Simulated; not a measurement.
Consider CaTiO$_{3}$ (space group I4/mcm, No. 140; a = 5.339 Å, c = 7.755 Å).

All numbers come from an electronic-structure code, PBEsol, PAW, cutoff 420 eV, no spin-orbit coupling.

One change was made to it. Results:

The shortest interatomic distance drops by 0.026 Å (1.939 Å → 1.913 Å); the c/a ratio grows by 0.012 (1.453 → 1.465); the density rises by 0.21 g/cm³ (4.08 g/cm³ → 4.29 g/cm³).

**Question.** Name the change that was made.
A. pressure 0.7 GPa
B. pressure 0.3 GPa
C. pressure 1.5 GPa
D. pressure 10 GPa
E. pressure 5 GPa

**Answer.** D, pressure 10 GPa. For comparison, the shortest interatomic distance in the other runs: pressure 0.3 GPa gives 1.938 Å; pressure 5 GPa gives 1.927 Å; pressure 0.7 GPa gives 1.937 Å; pressure 1.5 GPa gives 1.935 Å.

Load acts through the strain it causes; cell and atoms are relaxed under it. No phonon test of stability was made. Competing high-pressure phases were not computed. All final runs are without spin polarisation.
